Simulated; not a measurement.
zinc blende AlP, (111) cell, strained to Si (held in plane at the lattice of Si): strain -0.69 and -0.69 % in plane, +0.35 % along the normal after relaxing.

```
CELL_PARAMETERS angstrom
      3.86787     0.00000     0.00000
     -1.93394     3.34968     0.00000
      0.00000     0.00000     9.57364
ATOMIC_POSITIONS crystal
  Al 0.00000 0.00000 0.00051
  P  0.00000 0.00000 0.24949
  Al 0.33333 0.66667 0.33385
  P  0.33333 0.66667 0.58282
  Al 0.66667 0.33333 0.66718
  P  0.66667 0.33333 0.91615
```

Methods: PBE (plane waves to 420 eV, PAW); PBE with spin-orbit coupling (plane waves to 420 eV, PAW); HSE06 (plane waves to 420 eV, PAW); HSE06 with spin-orbit coupling (plane waves to 420 eV, PAW). Geometries and values that name no level are of the first. Values not marked SOC have no spin–orbit coupling; PBE gaps are too small against experiment. Its k-point mesh 9×9×3, Fermi–Dirac width 0.01 eV. HSE06 ran on meshes of its own (6×6×2); its edges and gaps are taken over the mesh and over extra points off it, mostly where PBE has its edges.

All levels ran on one geometry.

| level | mesh | gap (eV) | valence edge over the mean potential (eV) | conduction edge (eV) |
|---|---|---|---|---|
| PBE | 9×9×3 | 1.58 | 2.77 | 4.35 |
| HSE06 | 6×6×2 | 2.27 | 2.29 | 4.56 |
| PBE+SOC | 9×9×3 | 1.56 | 2.79 | 4.35 |
| HSE06+SOC | 6×6×2 | 2.25 | 2.31 | 4.55 |
